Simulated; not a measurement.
Consider the formation energy of GaAs (wurtzite, P6₃mc) from the elements. Reaction: Ga (Cmce) + As (R-3m) → GaAs (wurtzite). A negative value means that the right-hand side lies lower. The value is per atom of the solid.

GaAs (wurtzite, P6₃mc), 4 atoms in the cell, strained: lattice held at the given values; this is a cell whose start was taken from, or built on, an entry of a structure database, and that this text hasn't matched to a measured one, k-point mesh 9×9×5 on the run's own vectors.
```
CELL_PARAMETERS angstrom
      3.99359     0.00000     0.00000
     -1.99679     3.45855     0.00000
      0.00000     0.00000     6.58611
ATOMIC_POSITIONS crystal
  Ga 0.33333 0.66667 0.00009
  Ga 0.66667 0.33333 0.50009
  As 0.33333 0.66667 0.37391
  As 0.66667 0.33333 0.87391
```

Ga (Cmce), 4 atoms in the cell, k-point mesh 16×16×14 on the run's own vectors. Conventional cell: a = 4.513 Å, b = 7.630 Å, c = 4.507 Å, α = β = γ = 90.00°.

As (R-3m), 2 atoms in the cell, k-point mesh 12×12×12 on the run's own vectors. Conventional cell: a = b = 3.7842 Å, c = 10.1021 Å, α = β = 90.00°, γ = 120.00°.

Plane-wave PAW calculations with the program, its PAW set soft_1, cutoff 420 eV, 500 eV for r2SCAN. The structures are at rest with PBE+D3(BJ), within the held lattices; other levels are single points on them. HSE06 runs on coarser k-point meshes, mended by the PBE difference between the two meshes. Some cells are metallic or hold partly filled levels, where a hybrid on a coarse mesh is less sure. Neutral cells; Fermi-Dirac smearing of at most 0.10 eV in the solids, energies taken to zero width. The lattices are those relaxed with PBE+D3(BJ) or held as stated, so at other levels the solids can be strained, which adds to the spread. A dispersion term (D3(BJ), or D4 for r2SCAN) was computed beside these levels and is taken off wherever the name lacks it. Space groups of crystals are read within 0.01 Å. Static lattices, no vibrational contributions.

Task: Give the value at the level r2SCAN+D4.

Result: -0.44 eV/atom, for Ga (Cmce) + As (R-3m) → GaAs (wurtzite).

Task: How does the value move with the functional?

Result: 
```tsv
Method	value (eV/atom)	less r2SCAN+D4
PBE	-0.34	0.10
r2SCAN	-0.46	-0.02
HSE06	-0.47	-0.03
```

The levels shown span 0.13 eV/atom, from HSE06 (-0.47) to PBE (-0.34).
